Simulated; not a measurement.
Input:

```
Bi2TeSe2
1.0
    2.11659     1.22202     9.64863
   -2.11659     1.22202     9.64863
    0.00000    -2.44403     9.64863
Bi Te Se
2 1 2
Direct
  0.40612   0.40612   0.40612
  0.59388   0.59388   0.59388
  0.00000   0.00000   0.00000
  0.20805   0.20805   0.20805
  0.79195   0.79195   0.79195
```

No spin polarisation.

The values are results of PBE-D3(BJ) (plane waves to 420 eV, PAW, no spin-orbit coupling), not measurements. k-mesh 9×9×9 (Γ-centred); smearing 0.05 eV (Fermi–Dirac).

Problem. Predict the band gap, gap character, valence-band top at Γ and width of the top valence band.

Solution. The band gap is 0.54 eV and the gap character (in this cell's own zone, which can be folded) is direct at Γ. The valence-band top at Γ (three highest levels, from the VBM) is 0.00, -0.70, -0.70 eV. The width of the top valence band is 1.38 eV.

Each cell is one ordered arrangement of few atoms, which overstates ordering effects compared with a random alloy. With Bi and Te present, leaving out spin-orbit coupling can change the band edges. Whether these cells are dynamically stable was not tested. The cell was made from Bi2Se3 by this change: x(Te) = 0.333, 5 atoms, R-3m.

The program is a quantum-chemistry and plane-wave code.
